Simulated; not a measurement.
**NaCl, response to strain**

Start from NaCl in the rock salt structure (space group Fm-3m, No. 225; a = 5.6955 Å). Axes: x, y, z lie along the cube axes.

Strains are applied to the cell and any free atomic positions relax; under biaxial strain the out-of-plane vector relaxes too.

Computed with Kohn–Sham DFT with the PBE functional, run with PAW and 420 eV plane waves, no spin-orbit coupling.

```csv
"biaxial strain, plane normal [111], relaxed out of plane (%)",out-of-plane strain (%)
-2.5,1.92
-2.08,1.60
-1.67,?
-1.25,0.97
-0.83,0.65
-0.42,0.33
0,0.00
```

Fit ε⊥ = −νε + γε² (strains in %) to the rows shown and predict the withheld row.

Least squares on the printed values gives ν = 0.79 (the biaxial Poisson response) and γ = -0.008 (largest residual 0.00 %); this predicts 1.29 %, and the run gives 1.29 %, in agreement.

No phonon test of stability was made.
